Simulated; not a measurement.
The starting structures come from a database of crystals and need not be the phases stable at ambient conditions.

By PBEsol without spin polarization, the system below comes out a metal.

Crystal: Mn3Pt (P6_3/mmc, not sure to be the ambient phase, 8 atoms a cell, 12.0 Å³ an atom, -12 GPa at this level); planes in its conventional cell.

Method: PBEsol (plane waves, PAW), without spin polarization. Mn3Pt is known as a magnet, so the pressure and conductances here are those of a hypothetical non-magnetic state; magnetic order would change them.

G/A = (e²/h) × open channels of both spins per area, as a mean over 0.1 eV about the Fermi level, without spin-orbit coupling, for the cells as given.

```
plane  area (Å²)  G/A (10¹⁵ S/m²)
-----  ---------  ---------------
(110)       36.7             0.40
(001)       23.7       (withheld)
```

Problem. Some entries are withheld; supply them.

Solution. 
- (001), G/A (10¹⁵ S/m²): 0.62
